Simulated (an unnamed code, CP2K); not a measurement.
A CP2K input for a self-consistent single point of SrGe2Ru2 (I4/mmm, 5 atoms in the cell) (DFT LDA (Pade form), GPW, DZVP-MOLOPT-SR-GTH basis, GTH-PADE potentials (GTH_POTENTIALS)):

```
&GLOBAL
  PROJECT scf
  RUN_TYPE ENERGY_FORCE
  PRINT_LEVEL MEDIUM
&END GLOBAL
&FORCE_EVAL
  METHOD Quickstep
  STRESS_TENSOR ANALYTICAL
  &DFT
    BASIS_SET_FILE_NAME BASIS_MOLOPT
    POTENTIAL_FILE_NAME GTH_POTENTIALS
    &QS
      METHOD GPW
      EPS_DEFAULT 1E-10
    &END QS
    &MGRID
      CUTOFF 500
      REL_CUTOFF 50
      NGRIDS 5
    &END MGRID
    &SCF
      SCF_GUESS ATOMIC
      EPS_SCF 1E-7
      MAX_SCF 100
      ADDED_MOS 9
      &DIAGONALIZATION
        ALGORITHM STANDARD
      &END DIAGONALIZATION
      &MIXING
        METHOD BROYDEN_MIXING
        ALPHA 0.2
        NBUFFER 8
      &END MIXING
      &SMEAR ON
        METHOD GAUSSIAN
        SIGMA [eV] 0.05
      &END SMEAR
    &END SCF
    &KPOINTS
      SCHEME MACDONALD 6 6 6 0.08333333333 0.08333333333 0.08333333333
    &END KPOINTS
    &XC
      &XC_FUNCTIONAL PADE
      &END XC_FUNCTIONAL
    &END XC
    &PRINT
      &MO
        EIGENVALUES T
        OCCUPATION_NUMBERS T
        NDIGITS 8
        FILENAME mo
        &EACH
          QS_SCF 0
        &END EACH
        ADD_LAST NUMERIC
      &END MO
      &MULLIKEN ON
      &END MULLIKEN
    &END PRINT
  &END DFT
  &SUBSYS
    &CELL
      ABC 5.86013000 5.86012993 5.86013016
      ALPHA_BETA_GAMMA 137.80551140 137.80551166 61.20099439
      PERIODIC XYZ
    &END CELL
    &COORD
      Sr       0.00000000     0.00000000     0.00000000
      Ge       5.57616453     3.29779980     0.00000000
      Ge       3.10701547     1.83752020     0.00000000
      Ru       2.93006500     0.00000000     1.49154650
      Ru       1.41152500     2.56766000     1.49154650
    &END COORD
    &KIND Sr
      BASIS_SET DZVP-MOLOPT-SR-GTH
      POTENTIAL GTH-PADE-q10
    &END KIND
    &KIND Ge
      BASIS_SET DZVP-MOLOPT-SR-GTH
      POTENTIAL GTH-PADE-q4
    &END KIND
    &KIND Ru
      BASIS_SET DZVP-MOLOPT-SR-GTH
      POTENTIAL GTH-PADE-q16
    &END KIND
  &END SUBSYS
  &PRINT
    &FORCES ON
    &END FORCES
    &STRESS_TENSOR ON
    &END STRESS_TENSOR
  &END PRINT
&END FORCE_EVAL
```

Question: Write the same calculation as an input for the unnamed code.

Answer: One input that does it (others would too):

Unnamed-code input:
```yaml
# Sr(GeRu)2
crystal:
  lattice:
    - [-2.109365, 2.109365, 5.044034]
    - [2.109365, -2.109365, 5.044034]
    - [2.109365, 2.109365, -5.044034]
  atoms:
    - { symbol: Sr, position_ang: [0.000000, 0.000000, 0.000000] }
    - { symbol: Ge, position_ang: [-0.000000, 0.000000, 6.478356] }
    - { symbol: Ge, position_ang: [-0.000000, 0.000000, 3.609712] }
    - { symbol: Ru, position_ang: [0.000000, 2.109365, 2.522017] }
    - { symbol: Ru, position_ang: [2.109365, 0.000000, 2.522017] }
kpoints:
  mp_grid: { grid: [6, 6, 6] }
hamiltonian:
  xc: lda
  pseudopotentials: { paw: { folder: ./paw }, kind: paw }
scf:
  occupations: { method: gaussian, width: 0.0037 Ry }
output:
  forces: true
  eigenvalues: true
  stress: true
```

Basis settings and potentials, where a program has them, do not carry over. This input uses DFT, LDA (PW92), plane waves, PAW files made with PBE. LDA parametrisations can differ slightly between programs. The width in Ry is rounded to four decimals.

The starting cell comes from a database of computed structures (which also holds hypothetical and non-ambient phases and stackings), without a prior relaxation at this level. Its lattice was rescaled by a random factor within 2.5 % of one. For this run, on top of that: lattice scaled by 0.98.
